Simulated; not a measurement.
**PbSe (rock salt type) under epitaxial strain on (110)**

In-plane vectors held, the normal and the atoms relaxed at PBE; strains carry about 0.1 % of mesh error. Materials are held in the type named, stable or not.

Levels used, each named beside its values: PBE (plane waves to 420 eV, PAW); r2SCAN (plane waves to 500 eV, PAW); PBE with spin-orbit coupling (plane waves to 420 eV, PAW); HSE06 (plane waves to 420 eV, PAW); HSE06 with spin-orbit coupling (plane waves to 420 eV, PAW). Geometries and values that name no level are of the first. Values not marked SOC have no spin–orbit coupling. HSE06 ran on meshes of its own (5×4×5, 4×3×4, 5×3×5, 4×3×5); its edges and gaps are taken over the mesh and over extra points off it, mostly where PBE has its edges.

| in-plane lattice of | strain a1 (%) | strain a2 (%) | strain along the normal (%) | PBE gap (eV) | HSE06 gap (eV) | HSE06+SOC gap (eV) |
|---|---|---|---|---|---|---|
| CaSe | -4.18 | -4.18 | +3.32 | 0.00 | 0.21 | – |
| PbS | -3.34 | -3.41 | +2.63 | 0.00 | 0.36 | 0.00 |
| KCl | +2.62 | +2.62 | … | 0.33 | 0.74 | 0.18 |
| CaTe | +2.81 | +2.81 | -1.94 | 0.32 | – | – |
| PbTe | +5.66 | +5.65 | -3.73 | 0.18 | 0.58 | 0.04 |

Q: What belongs in the gaps?

A: 
- KCl, strain along the normal (%): -1.81
